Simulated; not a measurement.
Ru: response to strain

Take Ru in the hcp (Mg type) structure (space group P6_3/mmc, No. 194; a = 2.722 Å, c = 4.294 Å; relaxed with 0.1 eV smearing) as the base. Axes: x lies along a and z along c of the hexagonal cell.

Strains are applied to the cell and any free atomic positions relax; under biaxial strain the out-of-plane vector relaxes too; under stress the whole cell relaxes.

The values are results of PBE (plane waves to 420 eV, PAW, spin-orbit coupling left out), earlier PAW set, not measurements.

Notes on the quantities. energy relative to the base: free energy F; pressure: mean of the normal stresses, compression positive.

| case | energy relative to the base | pressure | space group | shortest interatomic distance |
|---|---|---|---|---|
| base | 0 meV/atom | 0.0 GPa | P6_3/mmc (No. 194) | 2.661 Å |
| biaxial strain +1.24 %, plane normal [001], relaxed out of plane | – | -5.0 GPa | P6_3/mmc (No. 194) | 2.661 Å |
| isotropic strain +0.77 % | +6.9 meV/atom | -6.8 GPa | P6_3/mmc (No. 194) | 2.681 Å |
| uniaxial strain ε_xx = −2.50 % | +16 meV/atom | 8.4 GPa | Cmcm (No. 63) | 2.646 Å |
| uniaxial strain ε_xx = +5.75 % | [?] | [?] | Cmcm (No. 63) | [?] |
| uniaxial stress, 5 GPa tension along x | +2.4 meV/atom | – | Cmcm (No. 63) | 2.657 Å |

**Question.** Complete the table.

**Answer.** 
- uniaxial strain ε_xx = +5.75 %, energy relative to the base: +67 meV/atom
- uniaxial strain ε_xx = +5.75 %, pressure: -14.1 GPa
- uniaxial strain ε_xx = +5.75 %, shortest interatomic distance: 2.671 Å

Stability under load was not tested beyond the relaxation. All final runs are without spin polarisation.

The program is an electronic-structure code.
